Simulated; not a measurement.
Step 4 of the relaxation of Si on the Hf site + O vacancy in monoclinic HfO2, charge +1: positions (Å) and forces (eV/Å). Level of theory: PBE, PAW (plane waves to 420 eV). 2×2×2 shifted k-points, spin-polarised from a moment of 1 μB. The relaxation began from the geometry relaxed at the charge before, with small random moves.

```
95
Lattice="10.3230 0.0000 0.0034 0.0000 10.4240 0.0000 -1.8001 0.0000 10.5525" Properties=species:S:1:pos:R:3:forces:R:3 pbc="T T T"
Si     1.3112    -0.1675     0.6756    0.0600   -0.1183    0.0449
Hf     0.7809     2.4406     3.8457    0.1771   -0.0277   -0.0293
Hf     3.3909     2.7741     1.6057    0.1082   -0.0284    0.0147
Hf     3.0310     5.0302     4.1813    0.0995    0.0778   -0.0196
O     -0.4406     0.9390     4.4858    0.0728    0.0538   -0.0674
O      1.4457     3.8964     5.1891   -0.0425    0.0063    0.0353
O      1.8765     4.0492     2.5494   -0.0922   -0.0235   -0.0103
O      2.4019     1.5278     2.9953   -0.1471    0.0879    0.0439
O      2.6676     1.1095     0.3308   -0.1111   -0.0199    0.0221
O      4.2585     3.5774     3.4239   -0.0032   -0.0368    0.0086
O      4.6569     4.3106     0.8157   -0.0124   -0.0204    0.0124
Hf     0.3159     0.2133     6.3922    0.0591   -0.1179    0.0642
Hf    -0.1380     2.3434     9.0893    0.0562   -0.0314    0.0322
Hf     2.5807     2.8427     6.8590    0.1002   -0.0328    0.0686
Hf     2.1212     4.9656     9.4899    0.1015    0.0277    0.0290
O     -1.2681     0.7934     9.9191    0.0124    0.0167    0.0550
O     -0.9025     1.6321     7.2030    0.0208    0.0176    0.0102
O      0.5485     3.7841    10.4686   -0.0104   -0.0152    0.0078
O      0.9733     3.9234     7.8336   -0.0240   -0.0069   -0.0177
O      1.4611     1.2838     8.1559   -0.0623    0.0411   -0.0338
O      1.8813     1.3401     5.5172   -0.0601   -0.0094    0.0022
O      3.3552     3.5203     8.7236   -0.0360    0.0142   -0.0133
O      3.7824     4.3125     6.0684   -0.0262   -0.0025   -0.0111
Hf     1.2290     5.4487     1.1083    0.1169    0.1150    0.0212
Hf     0.7207     7.5702     3.7651    0.0437    0.0776    0.0044
Hf     3.4608     8.0797     1.5379    0.1028    0.0713   -0.0292
Hf     2.9856    10.2995     4.1206    0.0592   -0.0762   -0.0889
O     -0.4426     6.1189     4.5044    0.0021   -0.0626   -0.0005
O      0.0098     6.9027     1.8529    0.0223   -0.0666   -0.0193
O      1.4460     9.1043     5.0381   -0.0330    0.0213    0.0042
O      1.9308     9.5209     2.1965   -0.0123    0.0217   -0.0043
O      2.3510     6.5999     2.7759   -0.0582   -0.0361    0.0151
O      2.7989     6.5603     0.1204   -0.0443   -0.0430   -0.0056
O      4.1709     8.7699     3.3994   -0.0239   -0.0073    0.0127
O      4.7098     9.4813     0.7382   -0.0141    0.0139   -0.0173
Hf     0.3417     5.4121     6.4061    0.0863    0.0574   -0.0037
Hf    -0.1411     7.5352     8.9499    0.0480    0.0920    0.0815
Hf     2.6028     8.0521     6.7766    0.0301    0.0426   -0.0211
Hf     2.1685    10.1938     9.4384    0.1156   -0.0485    0.0579
O     -1.3280     6.0859     9.7471   -0.0307   -0.0319    0.0212
O     -0.9041     6.8886     7.1060    0.0191   -0.0275   -0.0097
O      0.4491     9.0847    10.3414   -0.0448    0.0460   -0.0726
O      1.0205     9.1460     7.7410   -0.0354    0.0146   -0.0139
O      1.4578     6.4542     8.0354   -0.0022   -0.0103   -0.0178
O      1.8949     6.5573     5.4117   -0.0311   -0.0328    0.0201
O      3.3572     8.7291     8.6881   -0.0215   -0.0214   -0.0602
O      3.7668     9.5404     6.0355   -0.0133   -0.0109    0.0285
Hf     6.3869     0.2487     1.1212   -0.0960   -0.1045   -0.0824
Hf     5.9173     2.4043     3.7542   -0.0490   -0.0182   -0.0038
Hf     8.5651     2.8888     1.5485   -0.1393   -0.0909   -0.0687
Hf     8.1727     4.9881     4.1794   -0.1465    0.1906    0.0297
O      4.7294     0.9309     4.5060   -0.0185    0.0348   -0.0246
O      5.1488     1.6854     1.8691   -0.0016    0.0433    0.0245
O      6.5988     3.8833     5.1613    0.0580    0.0031   -0.0427
O      7.0404     3.9763     2.5163    0.0380   -0.0040    0.0551
O      7.5220     1.3019     2.7679    0.0719    0.0557   -0.0259
O      8.0055     1.3405     0.1591    0.0777    0.0793    0.0395
O      9.3902     3.5119     3.3887    0.0625   -0.0117   -0.0177
O      9.8706     4.2608     0.7855   -0.0223   -0.0737    0.0742
Hf     5.4774     0.2201     6.3726   -0.0453   -0.0096    0.0744
Hf     5.0628     2.3884     9.0233   -0.0768   -0.0411    0.0018
Hf     7.7505     2.8133     6.8304   -0.1486   -0.0440   -0.0044
Hf     7.2825     4.9748     9.4643   -0.1467    0.0263   -0.1050
O      3.8395     0.9161     9.7803    0.0158    0.0422    0.0149
O      4.2882     1.7011     7.1540   -0.0082    0.0111   -0.0251
O      5.6824     3.8839    10.4434    0.0782    0.0103    0.0278
O      6.1624     3.9300     7.7998    0.0556    0.0054    0.0087
O      6.6407     1.2482     8.0699    0.0352    0.0221   -0.0152
O      7.0756     1.3433     5.4166    0.0350    0.0144    0.0122
O      8.4863     3.4572     8.7432   -0.0042   -0.0078    0.0033
O      8.9626     4.2674     6.0639    0.0155   -0.0060   -0.0496
Hf     6.3497     5.4607     1.1076   -0.1141    0.0698   -0.0571
Hf     5.9271     7.6276     3.7332   -0.1060   -0.0206   -0.0333
Hf     8.6627     8.0608     1.5387   -0.0822    0.0512    0.0054
Hf     8.1868    10.2285     4.1722   -0.1156   -0.0985   -0.0438
O      4.7191     6.1640     4.5019    0.0051   -0.0284    0.0275
O      5.1604     6.9417     1.8631    0.0223   -0.0216   -0.0162
O      6.5858     9.0998     5.1417    0.0513    0.0428    0.0012
O      7.0492     9.1821     2.5021    0.0322    0.0345    0.0368
O      7.5266     6.5165     2.7659    0.0153   -0.0848    0.0041
O      7.9751     6.5562     0.1278    0.0586   -0.0426    0.0089
O      9.3890     8.7433     3.4041    0.0154    0.0124    0.0452
O     10.0370     9.5160     0.7905    0.0560    0.0578   -0.0779
Hf     5.4969     5.4299     6.3809    0.0080    0.0698   -0.0272
Hf     5.0560     7.5816     9.0127   -0.0385    0.0314    0.0342
Hf     7.7175     8.0466     6.7940   -0.0755   -0.0076    0.0252
Hf     7.2818    10.1907     9.4511   -0.0717   -0.0448    0.0154
O      3.8191     6.1249     9.7682    0.0067   -0.0083    0.0081
O      4.2930     6.9145     7.1324   -0.0141   -0.0170   -0.0063
O      5.7841     9.0991    10.4479    0.0573   -0.0211   -0.0067
O      6.1398     9.1457     7.7853    0.0178    0.0071   -0.0003
O      6.6299     6.4638     8.0400    0.0203   -0.0211    0.0142
O      7.0717     6.5556     5.3928    0.0286   -0.0372    0.0045
O      8.4947     8.7284     8.6759    0.0326   -0.0195   -0.0032
O      8.9510     9.4957     6.0321    0.0277    0.0184   -0.0106
```

The cell's energy here lies 0.014 eV above the relaxed end, reached after 7 steps.
